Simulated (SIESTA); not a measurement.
## Short convergence ladders for a (001) slab of TiN (cut from a parent of space group no. 225; 8 atoms in the cell)

```
TiN
1.0
    3.01312     0.00000     0.00000
   -3.01312     3.01312     0.00000
    0.00000     0.00000    20.39181
N Ti
4 4
Direct
  0.00000   0.50000   0.44776
  0.00000   0.00000   0.34327
  0.00000   0.50000   0.65673
  0.00000   0.00000   0.55224
  0.00000   0.00000   0.44776
  0.00000   0.50000   0.34327
  0.00000   0.00000   0.65673
  0.00000   0.50000   0.55224
```

Base method: GGA PBEsol, numerical atomic orbitals DZP, PseudoDojo PBEsol standard norm-conserving potentials (rewritten from UPF to PSML) in SIESTA.

Base settings: XC.functional = GGA; XC.authors = PBEsol; potentials = PseudoDojo PBEsol standard; PAO.BasisSize = DZP; PAO.EnergyShift = 0.01 Ry; MeshCutoff = 400 Ry; kgrid.MonkhorstPack = 7 7 1; OccupationFunction = FD; ElectronicTemperature = 1160.45 K; MaxSCFIterations = 150.

**The vacuum**

The mesh stays at the base's, so the ladder's end is converged at best in this setting alone.

Only quantities that move along the ladder and can be compared are tabulated; forces are left out, as grid noise moves with the cell.

| vacuum between outermost atoms (Å) | free energy less the last step's (meV/atom) |
|---|---|
| 3.0 | -91.42 |
| 5.0 | -12.32 |
| 7.0 | 0.04 |
| 10.0 | 0.05 |
| 14.0 | 0.02 |
| 30.0 | 0.00 |

Smallest vacuum between outermost atoms (Å) that holds the free energy within 0.5 meV/atom of the last step, with all finer ones: 7.0; the step before is off by 12 meV/atom.

**The k-point mesh**

Only quantities that move along the ladder and can be compared are tabulated.

| kgrid.MonkhorstPack | free energy less the last step's (meV/atom) | largest difference of a force vector from the last step's (eV/Å) |
|---|---|---|
| 3 3 1 | 23.92 | 0.365 |
| 5 5 1 | -2.53 | 0.078 |
| 7 7 1 | -2.02 | 0.031 |
| 8 8 1 | 0.37 | 0.020 |
| 39 39 1 | 0.00 | 0.000 |

Coarsest kgrid.MonkhorstPack that holds the free energy within 5 meV/atom of the last step, with all finer ones: 5 5 1; the step before is off by 24 meV/atom.

Coarsest kgrid.MonkhorstPack that holds the forces within 0.01 eV/Å: not settled: the last two steps still differ by 0.020 eV/Å, over half the tolerance, so the ladder does not show it.

**The cutoff of the real-space grid**

The mesh stays at the base's, so the ladder's end is converged at best in this setting alone.

Only quantities that move along the ladder and can be compared are tabulated.

```csv
MeshCutoff,largest difference of a force vector from the last step's (eV/Å)
200 Ry (266 Ry used),0.020
280 Ry (285 Ry used),0.007
400 Ry (454 Ry used),0.005
480 Ry (547 Ry used),0.007
800 Ry (821 Ry used),0.000
```

Coarsest MeshCutoff that holds the forces within 0.01 eV/Å: not settled: the last two steps still differ by 0.007 eV/Å, over half the tolerance, so the ladder does not show it.

On the base run: the starting cell has typed, rounded lattice constants, without a prior relaxation at this level. The slab is cut from that crystal, and its faces are unrelaxed. Its lattice was rescaled by up to half a per cent. Spin polarisation is off, so a magnetic state, if there is one, cannot be reached. Values carry the incompleteness of an atom-centred basis. In the base run, forces exceed 1 eV/Å.
